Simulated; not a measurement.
## Response to strain in Te

Consider Te (space group P3_121, No. 152; made of chains).

```yaml
crystal:
  lattice:
    - [4.62355, 0.00000, 0.00000]
    - [-2.31177, 4.00411, 0.00000]
    - [0.00000, 0.00000, 5.90437]
  atoms:
    - { symbol: Te, position: [0.25344, 0.00000, 0.33333] }
    - { symbol: Te, position: [0.00000, 0.25344, 0.66667] }
    - { symbol: Te, position: [0.74656, 0.74656, 0.00000] }
```

Cartesian axes are those of the cell as printed.

Strains are applied to the cell and any free atomic positions relax; under biaxial strain the out-of-plane vector relaxes too.

The values are results of r2SCAN/PAW, without spin-orbit coupling, earlier PAW set, not measurements.

Notes on the quantities. electron mass: principal values; pressure: mean of the normal stresses, compression positive.

| variant | electron mass | volume per atom | width of the top valence band | pressure | smallest direct gap |
|---|---|---|---|---|---|
| base | 0.088, 0.11, 0.11 mₑ (at H) | 36.44 Å³ | 2.26 eV | 0.00 GPa | 0.59 eV |
| biaxial strain +1.64 %, plane normal [001], relaxed out of plane | 0.099, 0.14, 0.14 mₑ (at H) | 37.31 Å³ | 2.08 eV | -0.16 GPa | 0.74 eV |
| biaxial strain +3.38 %, plane normal [001], relaxed out of plane | ? | ? | ? | ? | ? |
| biaxial strain +3.71 %, plane normal [001], relaxed out of plane | 0.11, 0.19, 0.19 mₑ (at H) | 38.44 Å³ | 1.88 eV | -0.31 GPa | 0.94 eV |
| isotropic strain −0.82 % | 0.086, 0.11, 0.11 mₑ (at H) | 35.55 Å³ | 2.44 eV | 0.51 GPa | 0.60 eV |
| isotropic strain +2.50 % | 0.096, 0.13, 0.13 mₑ (at H) | 39.24 Å³ | 1.80 eV | -1.18 GPa | 0.55 eV |
| uniaxial strain ε_xx = −5.39 % | 0.10, 0.15, 0.16 mₑ (off the base's special points) | 34.47 Å³ | – | 1.07 GPa | 0.49 eV |
| uniaxial strain ε_zz = +0.72 % | 0.087, 0.11, 0.11 mₑ (at H) | 36.70 Å³ | 2.21 eV | -0.22 GPa | 0.54 eV |
| uniaxial strain ε_zz = +1.05 % | 0.087, 0.11, 0.11 mₑ (at H) | 36.82 Å³ | 2.19 eV | -0.32 GPa | 0.52 eV |
| tensor shear ε_yz = +1.05 % | 0.088, 0.11, 0.12 mₑ (off the base's special points) | 36.43 Å³ | – | 0.03 GPa | 0.56 eV |

Problem. What belongs in the blanks?

Solution. 
- biaxial strain +3.38 %, plane normal [001], relaxed out of plane, electron mass: 0.11, 0.18, 0.18 mₑ (at H)
- biaxial strain +3.38 %, plane normal [001], relaxed out of plane, volume per atom: 38.26 Å³
- biaxial strain +3.38 %, plane normal [001], relaxed out of plane, width of the top valence band: 1.91 eV
- biaxial strain +3.38 %, plane normal [001], relaxed out of plane, pressure: -0.29 GPa
- biaxial strain +3.38 %, plane normal [001], relaxed out of plane, smallest direct gap: 0.91 eV

With Te present, leaving out spin-orbit coupling can change the band edges. Effective masses come from finite differences of ±0.01 Å⁻¹. Stability against distortions was not tested. No dispersion term is included, though the crystal is made of layers, chains or molecules, so its spacings can come out too wide. Labels are those of the standard path for the cell's own space group.
